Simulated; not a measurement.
The reference is Cu₃N (space group Pm-3m, No. 221; a = 3.721 Å). Axes: x, y, z lie along the cube axes.

Level of theory: LDA (plane waves to 420 eV, PAW, spin-orbit coupling left out).

Base values:

- Shortest interatomic distance = 186.0 pm
- Pressure = 0.0 GPa

Modification: tensile biaxial strain of 1.20 % in the plane normal to [001], as in epitaxy on a mismatched substrate; the out-of-plane cell vector and the atoms relax.

Task: Estimate the effect on the valley order.

Result: The valley order (the lowest conduction-band minima on the path, energy above the VBM, named in the base's zone) comes out as M along [110] 0.02 eV; M along [011] 0.03 eV; Γ 1.21 eV.

Task: What happens to the energy relative to the base?

Result: The energy goes up by 3.9 meV/atom.

Task: Estimate the effect on the shortest interatomic distance.

Result: The shortest interatomic distance falls by 0.9 pm to 185.1 pm.

Task: How does this affect the pressure?

Result: The pressure (mean of the normal stresses, compression positive) goes from zero to -2.6 GPa.

No phonon test of stability was made. All final runs are without spin polarisation. Gaps under 0.05 eV, about the width of the smearing, are given as zero.

The program is a first-principles code.
